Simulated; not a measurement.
Data:

Host crystal: beta Ga2O3, with a band gap (PBE, scalar-relativistic without spin-orbit coupling).

End structure of NH3 on the 1x1 (100) surface of beta Ga2O3 (cut with top plane Ga + 2 O), one in a 2x1 cell, started at the site 'top Ga':

```xyz
44
Lattice="6.1668 0.0000 0.0000 0.0000 5.8773 0.0000 0.0000 0.0000 29.5000" Properties=species:S:1:pos:R:3 pbc="T T T"
O      1.5417     4.2007     9.6584
O      4.6251     4.2007     9.6584
O      1.5417     1.6669     9.6759
O      4.6251     1.6669     9.6759
Ga     0.0000     2.9364     9.9449
Ga     3.0834     2.9364     9.9449
Ga     1.5417    -0.0091    10.5482
Ga     4.6251    -0.0091    10.5482
O      0.0000     5.8561    11.6180
O      3.0834     5.8561    11.6180
O      0.0000     2.9586    11.8676
O      3.0834     2.9586    11.8676
Ga     1.5417     2.9242    12.8953
Ga     4.6251     2.9242    12.8953
Ga     0.0000     0.0596    13.6007
Ga     3.0834     0.0596    13.6007
O      1.5417     1.2818    13.7452
O      4.6251     1.2818    13.7452
O      1.5417     4.5595    13.8238
O      4.6251     4.5595    13.8238
O      0.0086     5.7337    15.6540
O      3.0751     5.7339    15.6540
O      0.0092     3.1256    15.7129
O      3.0747     3.1250    15.7125
Ga     1.5422     4.3533    15.8607
Ga     4.6249     4.3433    15.8501
Ga     0.0259     1.4915    16.5749
Ga     3.0596     1.4914    16.5758
O      1.5423     1.4624    17.6505
O      4.6265     1.4609    17.5589
O      1.5419     4.4370    17.8301
O      4.6234     4.4386    17.7929
Ga    -0.0146     4.4256    18.8621
Ga     3.0962     4.4257    18.8670
Ga     1.5486     1.4813    19.6225
Ga     4.6257     1.4800    19.4479
O     -0.0412     2.7753    19.7698
O      3.1244     2.7726    19.7689
O     -0.0412     0.1894    19.7873
O      3.1243     0.1924    19.7863
N      1.4920     1.4932    21.7631
H      2.4266     1.4817    22.1663
H      0.9842     2.3343    22.0363
H      0.9644     0.6644    22.0366
```

Set-up: 44 atoms, 10.2 Å thick at the start under the adsorbate (thin: gaps and levels are the slab's own); mesh 3x4x1; 0.01 eV smearing; dipole correction on; 20 atoms held, the rest relaxed; no symmetry held; no spin, no spin-orbit, no U. At the end it is bonded to Ga. In D3-corrected PBE it is, or lies within 0.03 eV of, the lowest of the starts that converged.

A negative adsorption energy means that the adsorbate is more stable on the surface than in its reference.

Problem. Predict the change of the step from the bottom to the top vacuum level, against the clean slab from PBE with D3(BJ) dispersion.

Solution. -2.51 eV

Problem. What adsorption energy against NH3(g) does PBE with D3(BJ) dispersion give?

Solution. -19.5 kcal/mol
